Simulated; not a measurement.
Given:

```xyz
4
Lattice="1.6425 -4.8531 0.0000 1.6425 4.8531 0.0000 0.0000 0.0000 3.7524" Properties=species:S:1:pos:R:3 pbc="T T T"
P      1.6425    -3.7509     0.1904
P      1.6425     3.7509     3.5621
P      1.6425     1.1021     1.6859
P      1.6425    -1.1021     2.0666
```

No spin polarisation.

Method: plane-wave PAW DFT at the PBEsol-D3(BJ) level (unnamed code 420 eV), spin-orbit coupling left out. Settings: 15×15×12 k-points, 0.05 eV Fermi–Dirac smearing.

Question: Predict the band gap, space group and pressure.

Answer: The band gap is zero. The space group is Cmce (No. 64) and the pressure (mean of the normal stresses, compression positive) is 3.5 GPa.

The cells carry an imposed strain or load. Whether these cells are dynamically stable was not tested. The cell was made from P in the black-P type structure (space group Cmce, No. 64; layered, stacked along the Cartesian y axis) by this change: isotropic strain −1.94 % from the cell relaxed at this same level. That relaxed cell is already far too compact (c = 3.83 Å, against about 4.38 Å in real black phosphorus) and has no gap, whereas real black phosphorus is a semiconductor at ambient pressure.
